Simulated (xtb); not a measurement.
xtb 6.7.1, GFN2-xTB: Mo(NMe)(Cl)(NMe2)3 (C[N]=[Mo]([Cl])([N](C)C)([N](C)C)[N](C)C), 34 atoms. The geometry is a generated start, not checked to be a minimum at this level.

```yaml
run_flags: --grad
method: GFN2-xTB
"--acc": 1 (default)
"--etemp (K)": 300 (default)
basis_functions: 85
valence_electrons: 82
```

Charge 0 and multiplicity 1 are set for this test and not shown to be the ground state.

One run each on 1 thread. Values of broydamp tried: 0.02, 0.05, 0.1, 0.2, 0.4 (default), 0.6, 0.8, 1.

### Question
How does the count of SCC iterations change with broydamp, and where is it least?

### Answer
Fewest SCC iterations, within one of each other: 0.2 with 19, 0.4 (default) with 20. The count rises to 30 at 0.02. All converge to one solution.

```json
[
 {"broydamp": "0.02", "SCC iterations": "30", "end": "same solution"},
 {"broydamp": "0.05", "SCC iterations": "26", "end": "same solution"},
 {"broydamp": "0.1", "SCC iterations": "22", "end": "same solution"},
 {"broydamp": "0.2", "SCC iterations": "19", "end": "same solution"},
 {"broydamp": "0.4 (default)", "SCC iterations": "20", "end": "same solution"},
 {"broydamp": "0.6", "SCC iterations": "21", "end": "same solution"},
 {"broydamp": "0.8", "SCC iterations": "23", "end": "same solution"},
 {"broydamp": "1", "SCC iterations": "23", "end": "same solution"}
]
```
